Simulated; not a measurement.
The reference is BaO in the rock salt structure (space group Fm-3m, No. 225; a = 5.490 Å).

Perturbation: Mg takes the place of Ba on all its sites; the structure is relaxed again.

Levels (PAW): PBEsol (420 eV, no SOC); PBEsol+SOC (420 eV, with spin-orbit coupling).

The geometry is relaxed with PBEsol.

| Property | Result |
|---|---|
| PBEsol valence-band top at Γ | 0.00, 0.00, 0.00 eV |
| PBEsol electron mass | 0.34 mₑ (at Γ) |
| PBEsol band gap | 4.62 eV |

Task: What does PBEsol+SOC give at this geometry for the valence-band top at Γ, electron mass, band gap and hole mass?

Result: The valence-band top at Γ (three highest Kramers pairs, from the VBM) goes from 0.00, 0.00, 0.00 eV to 0.00, 0.00, -0.04 eV; the electron mass is still 0.34 mₑ (at Γ); the band gap falls by 0.01 eV (4.62 eV → 4.61 eV); the hole mass (degenerate bands, along [100]) amounts to 0.52, 2.1 mₑ (at Γ). The threefold valence maximum splits by Δso ≈ 38 meV.

Single points use the geometry relaxed with PBEsol. Differences between runs with and without spin-orbit coupling are approximate. Effective masses come from finite differences of ±0.01 Å⁻¹. No phonon test of stability was made.
